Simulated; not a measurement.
Checking a run of the unnamed code on MnO (Fm-3m, 4 atoms in the cell). The aim is a self-consistent single point with DFT, revPBE, plane waves, PAW files made with PBE.

Input:

Unnamed-code input:
```yaml
# MnO
crystal:
  lattice:
    - [4.440000, 2.220000, 2.220000]
    - [2.220000, 4.440000, 2.220000]
    - [2.220000, 2.220000, 4.440000]
  atoms:
    - { symbol: Mn, position: [0.000000, 0.000000, 0.000000] }
    - { symbol: Mn, position: [0.500000, 0.500000, 0.500000] }
    - { symbol: O, position: [0.250000, 0.250000, 0.250000] }
    - { symbol: O, position: [0.750000, 0.750000, 0.750000] }
basis:
  ecutwfc: 30.9 Ry
kpoints:
  mp_grid: { grid: [6, 6, 6] }
hamiltonian:
  xc: revpbe
  pseudopotentials: { paw: { folder: ./paw }, kind: paw }
magnetization:
  spin_polarized: true
scf:
  occupations: { method: fermi_dirac, width: 0.0037 Ry }
output:
  forces: true
  eigenvalues: true
  stress: true
```

Output, abridged:

```
WARN dft: RAYON_NUM_THREADS=1 ignored (pool sized by the plan → 1); use --threads N
   [... lines left out ...]
Crystal: 4 atoms, lattice volume = 43.764 Å³
Basis set: ecut = 420.4159175005146 eV, 845 PW (Γ), FFT grids on a1−a3, a2−a3, a3, exchange–correlation on 48×48×80 points (8 copies of the dense FFT grid, shifted against one another)
Bands: 30, of which v1, the nominal top of the filled ones, is band 21 counted from 1 (20 counted from 0)
Symmetry: 24 space group operations
Space group: Fm-3m (ITA 225), of the structure as read, at distance tolerance 3.5e-5 Å
k-points: 32 of 216
PAW frozen core: Mn, regenerated for the run's functional, and the local potential with it
PAW frozen core: O, regenerated for the run's functional, and the local potential with it
Initial density: superposition of atomic densities (chi_scale 0.1, normalization cell, long waves kept (reshape's long-wave potential 0.00 eV rms))
Initial wavefunctions: pseudopotential atomic-orbital guess
Eigensolver: davidson
Functional: x = revpbe(κ = 1.245, μ = 0.2195149727645171), c = pbe(β = 0.06672455060314922)
SCF iter   1: F=—  HF=-8946.711038 eV  |F-HF|=—  |Δ(HF+E_count)|=         —  Δρ=2.61e-1 (↑2.61e-1 ↓2.61e-1)  dr2=1.19e2  dr2_m=0.00e0  M=0.000 μB ∫|m|=0.000 μB  β_m=0.30  ethr=3.10e-3  ⟨swp⟩=4.9  Hψ=3304  notcnv=0  defer=15
all-band conjugate gradients solve this SCF's bands
preconditioner: auto → Kerker (q_TF=auto, 2.710 Å⁻¹)
   [... lines left out ...]
SCF iter  11: F=—  HF=-8941.755834 eV  |F-HF|=—  |Δ(HF+E_count)|=   3.11e-5  Δρ=3.74e-5 (↑3.74e-5 ↓2.25e-5)  dr2=6.64e-7  dr2_m=7.84e-8  M=9.584 μB ∫|m|=9.584 μB  β_m=0.97  ethr=3.82e-8  ⟨swp⟩=2.5  Hψ=2929  notcnv=0  defer=111
SCF iter  12: F=-8941.755835 eV  HF=-8941.755835 eV  |F-HF|=4.60e-8  |Δ(HF+E_count)|=   1.06e-6  Δρ=4.96e-6 (↑4.69e-6 ↓4.96e-6)  dr2=2.42e-8  dr2_m=8.02e-10  M=9.585 μB ∫|m|=9.585 μB  ethr=2.38e-10  ⟨swp⟩=7.1  Hψ=7834  notcnv=0
SCF 1 converged in 12 iterations: F = -8941.755835 eV  dr2 = 2.42e-8
Magnetization: 9.5846 μB (25.7923 up, 16.2077 down)
Absolute magnetization: 9.5846 μB (∫|ρ↑−ρ↓|, with the PAW one-centre terms)
Spin contamination: 0.0223 ħ² per cell (⟨S²⟩ above its minimum at these occupations)
Per-site moments (μB) at R_I (Å): [(4.066940940117523, 0.9157499999999998), (4.066940940117525, 0.9157500000000001), (0.22649490446632145, 0.9157500000000001), (0.2264949044663219, 0.9157499999999998)]
Free energy (F): -8941.755835 eV
Internal energy: -8941.739266 eV  (E = F + TS)
E sigma→0 (E₀):  -8941.747550 eV
Entropy (-TS):   -0.016569 eV (-4.142 meV/atom)
Fermi energy:    13.533283 eV
--- Forces (eV/Å), atoms counted from 1 ---
  atom   1  Mn     0.00000000     0.00000000    -0.00000000
   [... zero for the other atoms too ...]
--- Stress (GPa, compression-positive) ---
        4.799026      -0.029379      -0.029379
       -0.029379       4.799026      -0.029379
       -0.029379      -0.029379       4.799026
  P = ⅓ Tr σ = 4.7990 GPa (47.990 kbar)
  The stress holds the Pulay correction. Without it, at fixed plane waves, as pw.x and ABINIT print it: P = 4.3807 GPa
```

Task: Can these results be used? Check the input.

Result: The run is not sound. The fault is a spin-polarised run without starting moments. If both spin channels start alike, symmetry can keep them alike, and the run can end in a non-magnetic state; some programs refuse such an input or seed a moment themselves. Here the run did become magnetic, but with both Mn moments parallel: it ended in a ferromagnetic state, higher in energy than the antiferromagnetic one that the sound input reaches. To fix it, give starting moments. The run converged in 12 iterations without an error; against the sound input the free energy rises by about 0.07 eV/atom, the pressure goes from 3.81 to 4.80 GPa and the size of the net moment goes from 0.00 to 2.40 μB/atom.

An input that runs soundly differs in these lines (not the only fix; some lines may just follow from the change or write a value another way):
```diff
-    - { symbol: Mn, position: [0.000000, 0.000000, 0.000000] }
-    - { symbol: Mn, position: [0.500000, 0.500000, 0.500000] }
+    - { symbol: Mn, position: [0.000000, 0.000000, 0.000000], spin: 5.0 }
+    - { symbol: Mn, position: [0.500000, 0.500000, 0.500000], spin: -5.0 }
```

With that input, the run converged in 9 iterations: free energy E − TS (on the zero of these files) -8942.0493 eV; pressure 3.81 GPa; size of the cell's spin moment 0.00 μB (DFT, revPBE, plane waves, PAW files made with PBE).

On the sound input: the starting cell has typed, rounded lattice constants, without a prior relaxation at this level. The magnetic order is the one reached from the typed start; others were not searched systematically. With a pressure of about 4 GPa the cell is away from its equilibrium volume at this level. The unnamed code's pressure includes its estimate of the finite-basis (Pulay) stress.
